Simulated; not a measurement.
The starting structures come from a database of crystals and need not be the phases stable at ambient conditions.

Tunnelling through a barrier is set by its complex band structure: the current falls as exp(−2κd) with the smallest κ.

Given:

```yaml
crystal:
  lattice:
    - [4.70860, 0.00000, 0.00000]
    - [0.00000, 4.70860, 0.00000]
    - [0.00000, 0.00000, 4.70860]
  atoms:
    - { symbol: Si, position: [0.83758, 0.66242, 0.66242] }
    - { symbol: Si, position: [0.66242, 0.33758, 0.16242] }
    - { symbol: Si, position: [0.33758, 0.83758, 0.33758] }
    - { symbol: Si, position: [0.16242, 0.16242, 0.83758] }
    - { symbol: Ru, position: [0.12941, 0.37059, 0.37059] }
    - { symbol: Ru, position: [0.37059, 0.62941, 0.87059] }
    - { symbol: Ru, position: [0.62941, 0.12941, 0.62941] }
    - { symbol: Ru, position: [0.87059, 0.87059, 0.12941] }
```

The cell is taken as given; by r2SCAN it stands under a pressure of -0.6 GPa.

Transport runs along the normal of the first two printed cell vectors, the (001) plane of the conventional cell.

The gap is the functional's own, uncorrected, and κ follows it; spin-orbit coupling is left out. Mid-gap means the computed energy nearest the middle.

Q: Estimate the band gap and the smallest decay constant κ at mid-gap that the program with r2SCAN returns for this system.

A: Gap 0.35 eV on a 6×6×6 mesh; κ = 0.128 1/Å, at the zone centre.
